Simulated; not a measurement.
The (110) surface of CoAl in its 1x1 cell (cut with top plane Al + Co, bottom plane Al + Co), outermost plane spacing 2.02 Å in the ideal cut

Calculation: PBE (plane waves to 420 eV, PAW).

Slab: 6 atoms, Al3Co3, 4.0 Å thick at the start (thin: gaps and levels are the slab's own); k 13x9x1, smearing 0.1 eV, dipole-corrected; all atoms relaxed; symmetry of the start imposed; no spin (magnetic order not tried), no spin-orbit, no U.

| Item | Result |
|---|---|
| surface energy (mean of both faces) | 2.18 J/m^2 |
| surface energy before relaxation | 2.25 J/m² |
| work function of the top face | 4.82 eV |
| energy released by relaxation | 0.090 eV |
| cost | around 90 core-seconds (rough) |
